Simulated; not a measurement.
**A computed series for MgSe: response to strain**

The reference is MgSe in the rock salt structure (space group Fm-3m, No. 225; a = 5.450 Å). Axes: x, y, z lie along the cube axes.

Strains are applied to the cell and any free atomic positions relax.

Level of theory: PBEsol (plane waves to 420 eV, PAW, no spin-orbit coupling).

Notes on the quantities. energy relative to the base: free energy F.

| variant | smallest direct gap | band gap | energy relative to the base |
|---|---|---|---|
| base | 2.50 eV | 1.78 eV | 0 meV/atom |
| tensor shear ε_xy = +0.57 % | 2.45 eV | [?] | +0.4 meV/atom |
| tensor shear ε_xy = +0.86 % | 2.42 eV | 1.68 eV | +0.8 meV/atom |
| tensor shear ε_xy = +1.14 % | [?] | 1.65 eV | +1.4 meV/atom |
| tensor shear ε_xy = +0.29 % | 2.48 eV | 1.75 eV | +0.1 meV/atom |
| tensor shear ε_xy = +1.43 % | 2.35 eV | 1.61 eV | [?] |
| tensor shear ε_xy = +2.00 % | 2.28 eV | 1.53 eV | +4.4 meV/atom |
| tensor shear ε_xy = +1.71 % | 2.32 eV | [?] | +3.2 meV/atom |

**Question.** Some entries are withheld; estimate them.

**Answer.** 
- tensor shear ε_xy = +0.57 %, band gap: 1.72 eV
- tensor shear ε_xy = +1.14 %, smallest direct gap: 2.39 eV
- tensor shear ε_xy = +1.43 %, energy relative to the base: +2.2 meV/atom
- tensor shear ε_xy = +1.71 %, band gap: 1.57 eV

Stability against distortions was not tested.

The program is an electronic-structure code.
